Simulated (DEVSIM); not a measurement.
## abrupt CdTe p-n junction

Structure: abrupt CdTe p-n junction, at 300 K.

| layer (left to right) | material | thickness (μm) | Nd (cm⁻³) | Na (cm⁻³) | τn (s) | τp (s) |
|---|---|---|---|---|---|---|
| 1 | CdTe | 0.160 | - | 2.8e15 | 1.1e-8 | 1.1e-8 |
| 2 | CdTe | 10.0 | 1.4e15 | - | 1.1e-8 | 1.1e-8 |

Left contact: ohmic. Right contact: ohmic. Voltage is applied to the left contact. Recombination: SRH at mid-gap, Auger. Mobility is μmin + (μ − μmin)/(1 + (N/Nref)^α).

This is a model device: material constants are rounded textbook-type values typed into the input, and sizes, dopings and lifetimes were drawn at random. Values at 300 K.

```csv
parameter,CdTe
gap (eV),1.5
affinity (eV),4.28
permittivity,10.2
Nc (cm⁻³),8e17
Nv (cm⁻³),1.8e19
μn (cm²/Vs),1000
μp (cm²/Vs),80
"μn,min",100
"μp,min",10
"Nref,n",1e17
"Nref,p",1e17
αn,0.6
αp,0.6
Cn (cm⁶/s),1e-30
Cp (cm⁶/s),1e-30
```

Model (solved in DEVSIM): 1D drift-diffusion, Boltzmann statistics, complete ionisation; no tunnelling, impact ionisation, image-force lowering or self-heating.

```
Item                                               Result
---------------------------------------------  ----------
Potential step across the device at zero bias     1.109 V
Largest field in the device at zero bias       20000 V/cm
Dark forward voltage at 1 A/cm²                   0.946 V
Dark forward voltage at 100 A/cm²                 1.492 V
```

Small-signal capacitance in reverse bias (quasi-static):

```tsv
V (V)	C (nF/cm²)
-0.2	8.59
-0.5	7.78
-1	6.82
-1.5	6.15
-2	5.65
-3	4.92
-4	4.42
-5	4.05
-6.5	3.63
-8	3.32
-10	3.01
```

Dark reverse current:

```csv
V (V),J (A/cm²)
-0.20,-9.4e-11
-0.50,-1.9e-10
-1.00,-3.3e-10
-1.50,-4.5e-10
-2.00,-5.5e-10
-3.00,-7.3e-10
-4.00,-8.9e-10
-5.00,-1.0e-9
-6.50,-1.2e-9
-8.00,-1.4e-9
-10.00,-1.6e-9
```
